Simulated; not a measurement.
# How far PBE and r2SCAN part for Al2Cu, uniaxial stress, 0.5 GPa tension along x

Consider Al2Cu (space group I4/mcm, No. 140; a = 6.059 Å, c = 4.874 Å). Axes: x, y, z lie along a, b, c of the conventional cell.

(Cell as relaxed with PBE.)

Levels (PAW, earlier PAW set): PBE (420 eV, no spin-orbit coupling); r2SCAN (500 eV, no SOC).

Each level relaxes its own structure.

| base | PBE | r2SCAN |
|---|---|---|
| volume per atom | 14.91 Å³ | 14.40 Å³ |
| lattice parameter a | 11.451 bohr | 11.350 bohr |
| band gap | zero | zero |

One thing is altered: uniaxial stress, 0.5 GPa tension along x, with the cell and atoms free to relax against it.

```csv
quantity,PBE,r2SCAN
shortest interatomic distance,4.602 bohr,4.523 bohr
energy relative to the base (free energy F),+0.1 meV/atom,+0.1 meV/atom
```

PBE's shortest interatomic distance lies 0.0784 bohr above r2SCAN's (1.7 %); the two agree on the energy relative to the base. Neither level is exact; r2SCAN is the comparison here, not a measurement.

Without a gap, meshes like the base's 12×12×12 leave anisotropic stresses uncertain by several tenths of a GPa, and small strain energies with them. Load acts through the strain it causes; cell and atoms are relaxed under it. Stability under load was not tested beyond the relaxation. The final runs are not spin-polarised.
